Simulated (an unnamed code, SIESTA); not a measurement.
## Code comparison for NiO (P1, 4 atoms in the cell)

Self-consistent single point, at a second geometry (atoms moved at random). First geometry:

```yaml
crystal:
  lattice:
    - [4.28157, 2.14079, 2.14079]
    - [2.14079, 4.28157, 2.14079]
    - [2.14079, 2.14079, 4.28157]
  atoms:
    - { symbol: Ni, position: [0.00000, 0.00000, 0.00000], spin: 2.0 }
    - { symbol: Ni, position: [0.50000, 0.50000, 0.50000], spin: -2.0 }
    - { symbol: O, position: [0.25000, 0.25000, 0.25000] }
    - { symbol: O, position: [0.75000, 0.75000, 0.75000] }
```
(The spins are starting values, not results.)

Second geometry:
```yaml
crystal:
  lattice:
    - [4.28157, 2.14079, 2.14079]
    - [2.14079, 4.28157, 2.14079]
    - [2.14079, 2.14079, 4.28157]
  atoms:
    - { symbol: Ni, position: [0.00149, 0.00923, 0.00631], spin: 2.0 }
    - { symbol: Ni, position: [0.50300, 0.50493, 0.48899], spin: -2.0 }
    - { symbol: O, position: [0.23916, 0.25115, 0.25057] }
    - { symbol: O, position: [0.75635, 0.73469, 0.75413] }
```
(The spins are starting values, not results.)

Shared settings, as the unnamed code writes them: kpoints.mp_grid.grid = 7 7 7; scf.occupations.method = fermi_dirac; scf.occupations.width = 0.05 eV. Potentials and cutoffs stand in the table.

```json
[
 {"code": "unnamed code", "model": "PBE, default PAW files", "ΔF from the first geometry (meV/atom)": "13.8", "pressure (GPa)": "-10.48", "largest force (eV/Å)": "0.905", "cutoff": "default"},
 {"code": "SIESTA", "model": "GGA PBE, numerical atomic orbitals DZP, PseudoDojo PBE standard norm-conserving potentials (rewritten from UPF to PSML)", "ΔF from the first geometry (meV/atom)": "16.4", "pressure (GPa)": "-10.89", "largest force (eV/Å)": "1.052", "cutoff": "grid 400 Ry"}
]
```

Size of the force on each atom (eV/Å): Sizes of forces hide their directions.

```csv
code,Ni1,Ni2,O3,O4
unnamed code,0.905,0.561,0.220,0.259
SIESTA,1.052,0.627,0.273,0.323
```

On the unnamed code's run: the magnetic order is the one reached from the typed start; others were not searched systematically.

The spread over the programs that give each value: ΔF from the first geometry within 2.6 meV/atom; pressure within 0.41 GPa; largest force within 0.147 eV/Å.

SIESTA uses small atom-centred bases, whose incompleteness enters pressures, forces and empty levels differently from a plane-wave cutoff. The unnamed code's pressure is given at a fixed set of plane waves, as the other plane-wave codes print theirs; with its correction for the finite basis it is -9.80 GPa (the shift of 0.69 GPa shows how far the cutoff is from converged).

The starting cell has typed, rounded lattice constants, without a prior relaxation at this level. Its lattice was rescaled by a random factor within 2.5 % of one. For this run, on top of that: atoms moved at random.

Keys are those of the unnamed code.
